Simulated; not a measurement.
Start from NiO in the rock salt structure (space group Fm-3m, No. 225; a = 4.189 Å; ferromagnetic). Axes: x, y, z lie along the cube axes.

Level of theory: r2SCAN, PAW, cutoff 500 eV, spin-orbit coupling left out.

Base values:

| Quantity | Value |
|---|---|
| Magnetic state | ferromagnetic |

Now apply this change: a pure shear with ε_xy = ε_yx = -0.0064; the atoms relax in the strained cell.

Task: What does the calculation give for the energy relative to the base after the change?

Result: The energy rises by 0.4 meV/atom.

No phonon test of stability was made. No Hubbard U is applied and the magnetic state is the run's own (NiO ferromagnetic); small cells can't hold the antiferromagnetic order that many such compounds have, so gaps and moments can be off. In its common phase, real NiO is an antiferromagnetic insulator at low temperature.
